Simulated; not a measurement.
Consider TiN in the rock salt structure (space group Fm-3m, No. 225; a = 4.248 Å; relaxed with 0.1 eV smearing). Axes: x, y, z lie along the cube axes.

All numbers come from plane-wave PAW DFT at the PBE level (unnamed code 420 eV), no spin-orbit coupling.

One thing is altered: an isotropic linear strain of −1.65 %, atoms relaxed at fixed cell.

Question: Predict the stress tensor and what it implies for the stiffness.

Answer: Stress of the strained cell less that of the base (GPa, compression positive):
```
   15.3     0.0     0.0
    0.0    15.3     0.0
    0.0     0.0    15.3
```

Then B = −ΔP/(ΔV/V₀) with ΔV/V₀ = -0.0487 gives secant stiffness values (nonlinear terms included at this strain): B ≈ 315 GPa.

As a check, the harmonic strain energy −½ V₀ Δσ:ε is 23 meV/atom; the computed energy rise is 21 meV/atom.

Stability against distortions was not tested. All final runs are without spin polarisation.
